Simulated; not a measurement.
Terminations of the (111)B surface of zinc-blende InAs (As plane on top), measured from the surface '2x2 with 3 H on 4 top atoms'. Atoms come from or go to: H: ½ H2(g), I: ½ I2(g), Mg: hcp Mg, N: ½ N2(g), O: ½ O2(g), S: ⅛ S8(g). ΔE is the energy of forming the row's surface from that one (negative: more stable at these reservoirs); the vacuum level's shift is aligned on the shared bottom. No zero-point or thermal terms. These are constructed structures in small cells; real faces may alloy, dewet or reconstruct in larger ones, and not all known structures of the face are among them. Slabs of about 15 Å with all that they carry, Fermi-Dirac smearing of 0.025 eV. Bottom of the slabs: H caps. Relaxed from the named starts with such symmetry as they have, on meshes of like density; energies extrapolated to zero smearing; no spin-orbit coupling, no U. Spin-polarised runs, if any, are marked in brackets, and their order is one that fits the cell; the others ran without spin. Where a second, spin-polarised start was run, the lower counts. A dash marks a value that is undefined for that row (no clear gap, or no work function of a gapped slab) or was not read reliably on its mesh.

Level of theory: PBE (plane waves to 420 eV, PAW).

```csv
surface,atoms added per 1x1,ΔE per 1x1 (eV),shift of the vacuum level (eV),work function (eV)
"2x2 Mg adatom at H3 [spin, 1.1 μB a cell]","-0.75 H, +0.25 Mg",___,-0.26,4.40
"2x2 O adatom at H3 (2 As–O bonds formed; 2 As–In bonds broke) [spin, 1.0 μB a cell]","-0.75 H, +0.25 O",0.39,0.92,–
"I on every top atom [spin start, no net moment]","-0.75 H, +1 I",-0.23,0.23,4.12
"2x2 with 2 H on 4 top atoms [spin start, no net moment]",-0.25 H,___,0.57,5.34
"SH on every top atom [spin start, no net moment]","+0.25 H, +1 S",-0.14,-0.06,3.82
2x2 with 3 NH2 on 4 top atoms,"+0.75 H, +0.75 N",-0.19,-0.21,–
```

Some entries are withheld; supply them.


- 2x2 Mg adatom at H3 [spin, 1.1 μB a cell], ΔE per 1x1 (eV): 0.23
- 2x2 with 2 H on 4 top atoms [spin start, no net moment], ΔE per 1x1 (eV): 0.21
